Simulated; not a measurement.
Results of HSE06 (plane waves, PAW) for antifluorite K2O.

Settings: plane-wave cutoff 460 eV, 8×8×8 k mesh, Fermi–Dirac smearing 0.01 eV, scalar-relativistic PAW data made under PBE.

Energies at three volumes about the minimum:

```json
[
 {"V (Å³/atom)": "21.198", "E − E_lowest (meV/atom)": "1.70"},
 {"V (Å³/atom)": "21.742", "E − E_lowest (meV/atom)": "0.00"},
 {"V (Å³/atom)": "22.201", "E − E_lowest (meV/atom)": "0.66"}
]
```

Fit a parabola by hand: where is the minimum, what lattice constant follows, and what is the bulk modulus?

Slopes: (0.00 − 1.70)/(21.742 − 21.198) = -3.125 and (0.66 − 0.00)/(22.201 − 21.742) = 1.438 meV/Å³. Curvature E″ = 2 × (1.438 − (-3.125))/(22.201 − 21.198) = 9.099 meV/Å⁶. From the middle of the first interval, the slope vanishes at V0 = 21.4700 − (-3.125)/9.099 = 21.813 Å³/atom. B = V0 E″ = 21.813 × 9.099 meV/Å³ × 0.1602 GPa per meV/Å³ = 31.8 GPa. With 12 atoms in the cube, a = (12 × 21.813)^(1/3) = 6.397 Å. The full Birch–Murnaghan fit to all volumes gives V0 = 21.804 Å³/atom and B0 = 31.1 GPa.

Measured, for comparison: lattice constant a 6.440 Å (temperature not stated, not corrected to a static lattice; as tabulated in Syrotyuk et al. (2015), arXiv:1510.06546).
